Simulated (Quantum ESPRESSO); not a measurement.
**Habitual settings against a tight run: AgBiTe3Pb (Imm2, 6 atoms in the cell)**

Self-consistent single point.

```xyz
6
Lattice="2.2806 3.2424 6.8146 -2.2806 3.2424 6.8146 -2.2806 -3.2424 6.8146" Properties=species:S:1:pos:R:3 pbc="T T T"
Ag     0.0000     0.0000     0.0018
Bi     0.0000     0.0000     9.1505
Te     0.0000    -3.2424     0.0938
Te     0.0000    -3.2424     4.6426
Te    -2.2806     0.0000     2.0974
Pb     0.0000     0.0000     4.4576
```

Computed with LDA (PZ), PSlibrary ultrasoft (LDA) pseudopotentials (plane waves; Quantum ESPRESSO).

Base settings: ecutwfc = 55 Ry; ecutrho = 550 Ry; occupations = smearing; smearing = methfessel-paxton; degauss = 0.0073499 Ry; K_POINTS = automatic 4 4 4 0 0 0; conv_thr = 1e-11 Ry; mixing_beta = 0.7.

Tight run (finer mesh or higher cutoff; not a proven limit): ecutwfc: 55 Ry → 77 Ry; ecutrho: 550 Ry → 770 Ry; conv_thr: 1e-11 Ry → 7.3e-11 Ry; K_POINTS: automatic 4 4 4 0 0 0 → automatic 6 6 6 0 0 0. It gave Fermi level (on the code's own zero) 6.36 eV; pressure -5.87 GPa; largest force (vector length) 0.128 eV/Å.

Quick runs, as changes from the base:
- A: the base itself
- B: input_dft: default → pbesol; potentials: PSlibrary ultrasoft (PBE) [PBEsol]
- C: ecutwfc: 55 Ry → 38 Ry; ecutrho: 550 Ry → 380 Ry; K_POINTS: automatic 4 4 4 0 0 0 → automatic 4 4 4 1 1 1
- D: ecutwfc: 55 Ry → 33 Ry; ecutrho: 550 Ry → 330 Ry; K_POINTS: automatic 4 4 4 0 0 0 → automatic 6 6 6 0 0 0
- E: ecutwfc: 55 Ry → 44 Ry; ecutrho: 550 Ry → 440 Ry; smearing: methfessel-paxton → marzari-vanderbilt; degauss: 0.0073499 Ry → 0.036749 Ry; conv_thr: 1e-11 Ry → 7.3e-05 Ry; K_POINTS: automatic 4 4 4 0 0 0 → automatic 6 6 6 1 1 1

Energies are extrapolated to zero smearing width, which holds to low order in the width alone (under cold and Methfessel-Paxton smearing the free energy itself is taken).

Dashes: energy of B, another energy zero; pressure of E, not trusted under this conv_thr with d or f elements; forces of C and E, which were run on the inverted cell (all positions negated), where forces point the other way.

† marks runs with another functional, U, potentials or spin treatment: their distance from the tight run is not a convergence error alone.

The count of work is k-points × plane waves × bands × iterations; it is no time. Core times come from one kind of shared machine and are given to one figure; runs under 30 s give none.

The starting cell comes from a database of computed structures (which also holds hypothetical and non-ambient phases and stackings), without a prior relaxation at this level. Its lattice was rescaled by a random factor within 2.5 % of one. In the base run, with a pressure of about -6 GPa the cell is away from its equilibrium volume at this level. The run gives no clean gap (levels at the Fermi energy touch, overlap or are partly filled at this smearing), which alone does not show that the compound is a metal. Without a gap this mesh is coarse (it stands for a supercell whose shortest vector is 18 Å).

| run | energy less tight (meV/atom) | pressure less tight (GPa) | largest miss in a force vector (eV/Å) | count of work / tight | core time / tight (rough) |
|---|---|---|---|---|---|
| A | 41.3 | -0.57 | 0.056 | 0.24 | 0.2 |
| B† | – | 0.81 | 0.071 | 0.25 | 0.3 |
| C | 188.2 | -6.96 | – | 0.14 | 0.2 |
| D | 952.7 | -32.45 | 0.009 | 0.28 | 0.2 |
| E | 73.5 | – | – | 0.21 | 0.3 |

Among the runs at the tight run's level, the energy misses run from 41.3 to 952.7 meV/atom.

Left out of this page: 1 run of the series outside the window shown, repeating another row's setting, or not comparable.
